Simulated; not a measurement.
## Pressure series in FeS2

Take FeS$_{2}$ (space group Pa-3, No. 205; a = 5.4040 Å; non-magnetic) as the base.

Cell and atoms are relaxed at each pressure.

Method: r2SCAN, no spin-orbit coupling, earlier PAW set.

Notes on the quantities. band gap: an upper bound: an edge found on the path is not a true extremum; the base alone; enthalpy: H = E + PV relative to the base's energy.

| case | band gap | enthalpy | volume per atom |
|---|---|---|---|
| base | 0.93 eV | – | 13.15 Å³ |
| pressure 3 GPa | 0.89 eV | +0.24 eV/atom | [?] |
| pressure 5 GPa | 0.87 eV | +0.40 eV/atom | [?] |
| pressure 7.5 GPa | 0.84 eV | +0.60 eV/atom | [?] |
| pressure 10 GPa | 0.82 eV | +0.80 eV/atom | 12.43 Å³ |

### Question
Complete the table.

### Answer

- pressure 3 GPa, volume per atom: 12.91 Å³
- pressure 5 GPa, volume per atom: 12.76 Å³
- pressure 7.5 GPa, volume per atom: 12.59 Å³

Load acts through the strain it causes; cell and atoms are relaxed under it. Stability against distortions was not tested. Competing high-pressure phases were not computed. Starting moments died away, wholly or in part, for the base; another magnetic solution may exist. All final runs are without spin polarisation.
